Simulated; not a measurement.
Consider Ba in the bcc (W type) structure (space group Im-3m, No. 229; a = 5.020 Å). Axes: x, y, z lie along the cube axes.

(Cell as relaxed with PBE.)

Levels (PAW, earlier PAW set): PBE (420 eV, spin-orbit coupling left out); PBEsol (420 eV, without spin-orbit coupling).

Each level relaxes its own structure.

```tsv
base	PBE	PBEsol
volume per atom	63.25 Å³	58.17 Å³
lattice parameter a	502.0 pm	488.2 pm
band gap	zero	zero
```

One thing is altered: a free-standing slab of 3 layers (3 atoms, 1 a layer) is cut normal to [110], with 15 Å of vacuum and the in-plane cell held at bulk.

| quantity | PBE | PBEsol |
|---|---|---|
| excess energy per area of both faces (slab less bulk energy over the cell's area: twice a surface energy) | 0.63 J/m² | [?] |
| shortest interatomic distance | 428.7 pm | [?] |
| band gap | zero | [?] |

Problem. What does PBEsol give?

Solution. 
- excess energy per area of both faces (slab less bulk energy over the cell's area: twice a surface energy), PBEsol: 0.74 J/m²
- shortest interatomic distance, PBEsol: 417.5 pm
- band gap, PBEsol: zero

PBE's excess energy per area of both faces lies 0.11 J/m² below PBEsol's; PBE's shortest interatomic distance lies 11.13 pm above PBEsol's (2.7 %); the two agree on the band gap. Neither level is exact; PBEsol is the comparison here, not a measurement.

Slab and bulk use different k-meshes, which limits the precision of the excess energy. Stability against distortions was not tested.
